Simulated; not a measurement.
The parent structure is TiAl (space group P4/mmm, No. 123; a = 2.813 Å, c = 4.062 Å; relaxed with 0.1 eV smearing). Axes: x, y, z lie along a, b, c of the conventional cell.

The values are results of Kohn–Sham DFT with the r2SCAN functional, run with PAW and 500 eV plane waves, without spin-orbit coupling, not measurements.

Base values:

| Quantity | Result |
|---|---|
| Shortest interatomic distance | 2.813 Å |

Now apply this change: uniaxial strain ε_zz = +2.00 %, all other strain components held at zero; the atoms relax in the strained cell.

Task: Estimate the effect on the energy relative to the base.

Result: The energy grows by 3.7 meV/atom.

Task: Estimate the effect on the stress.

Result: The stress (xx, yy, zz, yz, xz, xy; compression positive) amounts to (-1.6, -1.6, -3.6, 0.0, 0.0, 0.0) GPa.

No phonon test of stability was made. All final runs are without spin polarisation.
